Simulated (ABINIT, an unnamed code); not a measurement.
An ABINIT input for a self-consistent single point of MnSi (P2_13, 8 atoms in the cell) (DFT, PBE, plane waves, norm-conserving pseudopotentials (PseudoDojo nc-sr-05 PBE standard)):

```
# MnSi, PseudoDojo nc-sr-05 PBE standard
pp_dirpath "./"
pseudos "Mn.upf, Si.upf"
acell 8.4740043744 8.4740043744 8.4740043744
rprim
         1.0000000000    0.0000000000    0.0000000000
         0.0000000000    1.0000000000    0.0000000000
         0.0000000000    0.0000000000    1.0000000000
natom 8
ntypat 2
znucl 25 14
typat 1 1 1 1 2 2 2 2
xred
         0.3635400000    0.1364600000    0.8635400000
         0.1364600000    0.8635400000    0.3635400000
         0.8635400000    0.3635400000    0.1364600000
         0.6364600000    0.6364600000    0.6364600000
         0.6542200000    0.8457800000    0.1542200000
         0.8457800000    0.1542200000    0.6542200000
         0.1542200000    0.6542200000    0.8457800000
         0.3457800000    0.3457800000    0.3457800000
ecut 48
ixc 11
nsppol 2
spinat
      0 0 4
      0 0 4
      0 0 4
      0 0 4
      0 0 0
      0 0 0
      0 0 0
      0 0 0
occopt 3
tsmear 0.05 eV
nband 58
kptopt 1
ngkpt 5 5 5
nshiftk 1
shiftk 0 0 0
nstep 100
tolvrs 1.0e-12
prtwf 0
prtden 0
prtvol 1
enunit 2
```

Question: Write the same calculation as an input for the unnamed code.

Answer: One input that does it (others would too):

Unnamed-code input:
```yaml
# MnSi
crystal:
  lattice:
    - [4.48425000, 0.00000000, 0.00000000]
    - [0.00000000, 4.48425000, 0.00000000]
    - [0.00000000, 0.00000000, 4.48425000]
  atoms:
    - { symbol: Mn, position: [0.36354000, 0.13646000, 0.86354000], spin: 4.0 }
    - { symbol: Mn, position: [0.13646000, 0.86354000, 0.36354000], spin: 4.0 }
    - { symbol: Mn, position: [0.86354000, 0.36354000, 0.13646000], spin: 4.0 }
    - { symbol: Mn, position: [0.63646000, 0.63646000, 0.63646000], spin: 4.0 }
    - { symbol: Si, position: [0.65422000, 0.84578000, 0.15422000] }
    - { symbol: Si, position: [0.84578000, 0.15422000, 0.65422000] }
    - { symbol: Si, position: [0.15422000, 0.65422000, 0.84578000] }
    - { symbol: Si, position: [0.34578000, 0.34578000, 0.34578000] }
basis:
  ecutwfc: 420.0 eV
kpoints:
  mp_grid: { grid: [5, 5, 5] }
hamiltonian:
  xc: pbe
  pseudopotentials: { paw: { folder: ./paw }, kind: paw }
magnetization:
  spin_polarized: true
scf:
  occupations: { method: fermi_dirac, width: 0.05 eV }
output:
  forces: true
  eigenvalues: true
  stress: true
```

Basis, cutoffs, solver keys and any potentials are the target program's own. This input uses DFT, PBE, plane waves, PAW files.

The starting cell comes from a database of computed structures (which also holds hypothetical and non-ambient phases and stackings), without a prior relaxation at this level.
